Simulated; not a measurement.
Structure of molten Al30O48H6 (periodic cell): The frame is taken from the liquid, at a set temperature of 3000 K (mean kinetic temperature of the stretch 3117 K), run with the CHGNet potential and a short-range wall. O atoms were pushed apart under 1.9 Å during the dynamics, to hinder bonds among them. The volume is set by the preparation, not predicted. It is a model cell: composition and starting density were chosen by hand, and all elements were melted together. The stretch lasted under a few ps.

```yaml
crystal:
  lattice:
    - [9.62047, 0.00000, 0.00000]
    - [0.00000, 9.62047, 0.00000]
    - [0.00000, 0.00000, 9.62047]
  atoms:
    - { symbol: Al, position: [0.93929, 0.41430, 0.05267] }
    - { symbol: Al, position: [0.95468, 0.30983, 0.75531] }
    - { symbol: Al, position: [0.09296, 0.27258, 0.46365] }
    - { symbol: Al, position: [0.81726, 0.80278, 0.64127] }
    - { symbol: Al, position: [0.13329, 0.88646, 0.53528] }
    - { symbol: Al, position: [0.71440, 0.87066, 0.36184] }
    - { symbol: Al, position: [0.65880, 0.75268, 0.82603] }
    - { symbol: Al, position: [0.14455, 0.60927, 0.53955] }
    - { symbol: Al, position: [0.43019, 0.14542, 0.09464] }
    - { symbol: Al, position: [0.41085, 0.31870, 0.35573] }
    - { symbol: Al, position: [0.88709, 0.61012, 0.33863] }
    - { symbol: Al, position: [0.54694, 0.83507, 0.12681] }
    - { symbol: Al, position: [0.96407, 0.17883, 0.21977] }
    - { symbol: Al, position: [0.51458, 0.60258, 0.35048] }
    - { symbol: Al, position: [0.86775, 0.62693, 0.95253] }
    - { symbol: Al, position: [0.86213, 0.05841, 0.64721] }
    - { symbol: Al, position: [0.79968, 0.33344, 0.48383] }
    - { symbol: Al, position: [0.36076, 0.23635, 0.66064] }
    - { symbol: Al, position: [0.38730, 0.96063, 0.38347] }
    - { symbol: Al, position: [0.44091, 0.56417, 0.62244] }
    - { symbol: Al, position: [0.50167, 0.87632, 0.60600] }
    - { symbol: Al, position: [0.37759, 0.98718, 0.83684] }
    - { symbol: Al, position: [0.14232, 0.09608, 0.96063] }
    - { symbol: Al, position: [0.94736, 0.83034, 0.12270] }
    - { symbol: Al, position: [0.25267, 0.46270, 0.81550] }
    - { symbol: Al, position: [0.69235, 0.29956, 0.23442] }
    - { symbol: Al, position: [0.40940, 0.58477, 0.09239] }
    - { symbol: Al, position: [0.86145, 0.02611, 0.94083] }
    - { symbol: Al, position: [0.21318, 0.37017, 0.16247] }
    - { symbol: Al, position: [0.16514, 0.78061, 0.82479] }
    - { symbol: O, position: [0.10666, 0.27025, 0.01976] }
    - { symbol: O, position: [0.77919, 0.65846, 0.75754] }
    - { symbol: O, position: [0.50205, 0.44010, 0.20627] }
    - { symbol: O, position: [0.06960, 0.47005, 0.25793] }
    - { symbol: O, position: [0.77533, 0.93762, 0.52161] }
    - { symbol: O, position: [0.90492, 0.77614, 0.27404] }
    - { symbol: O, position: [0.57129, 0.61443, 0.99445] }
    - { symbol: O, position: [0.27775, 0.48471, 0.02661] }
    - { symbol: O, position: [0.45454, 0.70898, 0.22357] }
    - { symbol: O, position: [0.79122, 0.27050, 0.69081] }
    - { symbol: O, position: [0.53290, 0.87737, 0.43436] }
    - { symbol: O, position: [0.49742, 0.46736, 0.47694] }
    - { symbol: O, position: [0.75264, 0.45047, 0.36839] }
    - { symbol: O, position: [0.00436, 0.04735, 0.54341] }
    - { symbol: O, position: [0.40102, 0.15743, 0.48036] }
    - { symbol: O, position: [0.68610, 0.68786, 0.37844] }
    - { symbol: O, position: [0.55025, 0.71132, 0.66688] }
    - { symbol: O, position: [0.71915, 0.08697, 0.88919] }
    - { symbol: O, position: [0.32488, 0.74255, 0.97801] }
    - { symbol: O, position: [0.41289, 0.41898, 0.72871] }
    - { symbol: O, position: [0.05122, 0.79118, 0.68066] }
    - { symbol: O, position: [0.30985, 0.85164, 0.70104] }
    - { symbol: O, position: [0.48846, 0.07600, 0.67588] }
    - { symbol: O, position: [0.20088, 0.95060, 0.89807] }
    - { symbol: O, position: [0.40898, 0.97790, 0.20088] }
    - { symbol: O, position: [0.81231, 0.55386, 0.14058] }
    - { symbol: O, position: [0.15961, 0.27627, 0.71290] }
    - { symbol: O, position: [0.03842, 0.70157, 0.94400] }
    - { symbol: O, position: [0.95473, 0.00967, 0.08927] }
    - { symbol: O, position: [0.65169, 0.00579, 0.26570] }
    - { symbol: O, position: [0.18798, 0.41415, 0.43337] }
    - { symbol: O, position: [0.56429, 0.20792, 0.17652] }
    - { symbol: O, position: [0.73003, 0.85598, 0.02355] }
    - { symbol: O, position: [0.82858, 0.26148, 0.07641] }
    - { symbol: O, position: [0.85115, 0.20650, 0.35719] }
    - { symbol: O, position: [0.87450, 0.45899, 0.85825] }
    - { symbol: O, position: [0.94038, 0.65083, 0.53013] }
    - { symbol: O, position: [0.99199, 0.11993, 0.82965] }
    - { symbol: O, position: [0.23615, 0.97386, 0.43060] }
    - { symbol: O, position: [0.80749, 0.93294, 0.74769] }
    - { symbol: O, position: [0.33743, 0.25568, 0.17168] }
    - { symbol: O, position: [0.50164, 0.86317, 0.93370] }
    - { symbol: O, position: [0.15545, 0.82574, 0.19807] }
    - { symbol: O, position: [0.17039, 0.60166, 0.73530] }
    - { symbol: O, position: [0.12250, 0.17605, 0.29232] }
    - { symbol: O, position: [0.23028, 0.72167, 0.42129] }
    - { symbol: O, position: [0.37984, 0.14549, 0.91294] }
    - { symbol: O, position: [0.96881, 0.32931, 0.56092] }
    - { symbol: H, position: [0.22883, 0.78228, 0.02560] }
    - { symbol: H, position: [0.18056, 0.75269, 0.27301] }
    - { symbol: H, position: [0.65661, 0.53769, 0.04071] }
    - { symbol: H, position: [0.59182, 0.05178, 0.31780] }
    - { symbol: H, position: [0.72206, 0.17408, 0.95150] }
    - { symbol: H, position: [0.21890, 0.88916, 0.14920] }
```

Method: PBE, scalar-relativistic without spin-orbit coupling (plane waves to 420 eV, PAW). Sampling: the zone centre alone; Fermi-Dirac width 0.1 eV; no spin polarisation.

### Question
What static pressure (without the ions' kinetic part) does the frame have on this sampling and cutoff?

### Answer
4.79 GPa

### Question
What forces act on the atoms?

### Answer

| atom | Fx | Fy | Fz |
|---|---|---|---|
| Al1 | -0.42 | -2.05 | 1.19 |
| Al2 | 0.76 | -0.44 | -0.66 |
| Al3 | 1.53 | -5.07 | -2.07 |
| Al4 | 5.78 | -5.47 | -4.08 |
| Al5 | -1.84 | 1.06 | 2.04 |
| Al6 | 1.80 | -1.54 | 2.02 |
| Al7 | -6.51 | 2.99 | 6.01 |
| Al8 | -3.13 | -0.74 | -0.28 |
| Al9 | 1.24 | -4.66 | -2.49 |
| Al10 | -0.27 | -0.96 | -0.51 |
| Al11 | -1.94 | -1.75 | 1.22 |
| Al12 | -0.28 | 2.83 | -2.98 |
| Al13 | -1.26 | -0.94 | -1.85 |
| Al14 | 4.04 | -1.30 | -0.66 |
| Al15 | -0.46 | 0.27 | -2.74 |
| Al16 | 0.41 | 4.50 | -1.39 |
| Al17 | 2.78 | -2.21 | 4.85 |
| Al18 | 0.62 | -1.97 | -0.30 |
| Al19 | 2.57 | 2.42 | -3.95 |
| Al20 | 1.06 | -0.04 | 0.46 |
| Al21 | -2.47 | 2.79 | 3.28 |
| Al22 | 2.30 | -3.18 | -1.87 |
| Al23 | -2.42 | 4.67 | -1.17 |
| Al24 | 2.50 | 0.20 | -2.27 |
| Al25 | -0.80 | -2.04 | 2.09 |
| Al26 | 3.88 | 2.33 | -0.92 |
| Al27 | 1.42 | 0.63 | -1.89 |
| Al28 | 1.19 | -1.55 | -2.20 |
| Al29 | -5.34 | 1.00 | -0.88 |
| Al30 | 0.84 | -0.75 | -1.36 |
| O31 | -0.64 | 1.13 | 1.30 |
| O32 | 2.63 | -0.27 | 0.74 |
| O33 | -0.94 | 3.20 | 2.88 |
| O34 | -2.16 | -0.11 | -4.53 |
| O35 | -1.18 | -1.27 | -1.56 |
| O36 | -1.47 | 1.09 | 2.76 |
| O37 | 3.18 | -2.37 | 0.12 |
| O38 | -1.01 | -1.07 | -2.10 |
| O39 | -0.97 | 0.48 | -0.56 |
| O40 | -3.02 | -2.73 | -2.42 |
| O41 | -1.38 | -0.66 | 0.96 |
| O42 | -1.26 | 0.55 | -0.19 |
| O43 | -0.89 | -0.43 | -1.82 |
| O44 | 2.70 | -0.20 | -0.40 |
| O45 | -0.15 | 4.95 | -2.70 |
| O46 | -0.54 | 0.10 | -0.58 |
| O47 | -0.43 | -0.43 | 0.23 |
| O48 | -5.38 | 5.54 | 1.49 |
| O49 | -4.80 | -1.04 | 1.40 |
| O50 | -0.80 | -0.68 | 0.51 |
| O51 | -0.51 | 3.24 | -1.41 |
| O52 | 2.05 | 0.69 | -1.08 |
| O53 | -1.20 | -2.86 | 2.42 |
| O54 | -0.03 | -1.37 | 0.74 |
| O55 | 0.08 | 0.06 | -2.40 |
| O56 | 2.03 | -0.24 | -3.84 |
| O57 | 3.70 | 1.83 | 1.01 |
| O58 | -2.72 | 1.24 | 2.64 |
| O59 | 2.37 | 0.80 | 1.57 |
| O60 | 5.94 | -4.22 | -4.91 |
| O61 | 5.15 | 2.20 | 2.10 |
| O62 | 2.41 | -0.43 | 0.75 |
| O63 | 2.92 | -2.41 | 0.35 |
| O64 | 1.02 | 1.01 | 3.28 |
| O65 | -2.79 | 0.14 | -0.77 |
| O66 | 3.15 | -1.18 | 3.46 |
| O67 | 0.31 | -1.70 | -3.46 |
| O68 | -0.94 | -0.02 | 1.21 |
| O69 | -4.46 | 0.84 | 1.39 |
| O70 | -0.86 | -2.02 | 6.75 |
| O71 | -2.84 | 2.28 | 4.34 |
| O72 | 1.59 | 1.67 | -1.61 |
| O73 | -2.57 | 0.09 | -2.06 |
| O74 | 2.51 | -2.55 | -0.68 |
| O75 | -0.27 | 1.61 | 1.24 |
| O76 | -0.45 | -1.58 | 2.08 |
| O77 | -1.27 | 1.66 | 2.33 |
| O78 | -1.51 | 3.22 | 0.82 |
| H79 | 3.32 | -2.05 | -0.39 |
| H80 | 0.91 | 0.96 | 0.27 |
| H81 | -2.71 | 2.77 | -0.94 |
| H82 | -3.39 | 2.91 | 2.52 |
| H83 | -0.91 | -1.02 | -1.42 |
| H84 | 0.89 | -0.38 | 1.56 |
(forces in eV/Å)
